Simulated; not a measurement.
**GeS₂ (model structure, started from the rutile type, P4₂/mnm, No. 136, 6 atoms in the cell): enthalpy of formation by level of theory**

No measured value is used here.

| level (code) | value (eV/atom) |
|---|---|
| PBE | 0.010 |
| PBEsol | -0.063 |
| PBE-D3(BJ) | -0.073 |

Each level is taken at its own relaxed cell. The program's density-functional and Hartree–Fock values are scalar-relativistic unless marked +SOC, with PAW data made under PBE.

A model structure was made by putting elements into a prototype or built by hand; it is no filed structure, need not be a known phase, and can be a saddle point held by its symmetry.

The program is a quantum-chemistry and plane-wave code.
